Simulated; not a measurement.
```
CELL_PARAMETERS angstrom
     -5.99694     6.00292     5.98484
      6.00359    -5.99648     5.98504
      5.97599     5.97552    -5.97840
ATOMIC_POSITIONS crystal
  Sn 0.99744 0.25076 0.74891
  Ge 0.01126 0.50056 0.49777
  Ge 0.01649 0.75374 0.25210
  Ge 0.25126 0.99341 0.74639
  Ge 0.01123 0.99405 0.00216
  Ge 0.23660 0.23040 0.48124
  Sn 0.24619 0.49729 0.25095
  Ge 0.48862 0.75517 0.74327
  Ge 0.25396 0.75525 0.99949
  Ge 0.49639 0.00817 0.50287
  Ge 0.48823 0.23021 0.23953
  Ge 0.76293 0.50058 0.76273
  Sn 0.48942 0.48821 0.99808
  Sn 0.75305 0.76240 0.51957
  Ge 0.74835 0.01655 0.25679
  Ge 0.74604 0.26013 0.00175
  Ge 0.24590 0.51325 0.00059
  Ge 0.24718 0.74906 0.74753
  Ge 0.25000 0.99807 0.49985
  Ge 0.49296 0.23133 0.99692
  Ge 0.24859 0.23363 0.24452
  Sn 0.49454 0.49555 0.73146
  Ge 0.49391 0.76701 0.50945
  Sn 0.75367 0.00575 0.99864
  Ge 0.49637 0.99729 0.25158
  Ge 0.73916 0.25046 0.75304
  Sn 0.75064 0.48422 0.49814
  Ge 0.00996 0.74970 0.00333
  Sn 0.76538 0.76693 0.25487
  Ge 0.02124 0.00694 0.76869
  Ge 0.00238 0.25188 0.48936
  Ge 0.99066 0.50204 0.24846
```

The mixing enthalpy is taken against the end members in the diamond type, relaxed in the same cell and mesh.

These are PBE (plane waves to 420 eV, PAW) values and carry that method's errors. Scalar-relativistic, without spin–orbit coupling. Its k-point mesh 3×3×3, Fermi–Dirac width 0.01 eV.

Question: Give the composition and order of this alloy cell, and its volume, bond lengths, mixing enthalpy and gap.

Answer: A 32-atom cell of (Ge,Sn) started in the diamond structure, site fractions Ge 0.750, Sn 0.250, short-range order 0.00 among the nearest mixed sites of the first mixed sublattice (0 is random, a negative value favours unlike neighbours), space group P1 at the end.
```
Property                                                                                                Value
----------------------------------------------------------  -------------------------------------------------
volume per atom                                                                                      26.84 Å³
Ge–Ge bonds (within 1.22 times the sum of covalent radii)        2.523 Å on average, from 2.482 to 2.566 (36)
Ge–Sn bonds (within 1.22 times the sum of covalent radii)        2.671 Å on average, from 2.635 to 2.725 (24)
Sn–Sn bonds (within 1.22 times the sum of covalent radii)         2.807 Å on average, from 2.800 to 2.813 (4)
mixing enthalpy per site of the mixed sublattice                                                       37 meV
departure of the mean lattice parameter from Vegard's line  under 0.15 %, inside the noise of the relaxations
PBE gap over the mesh and listed points off it                                            closed or nearly so
```
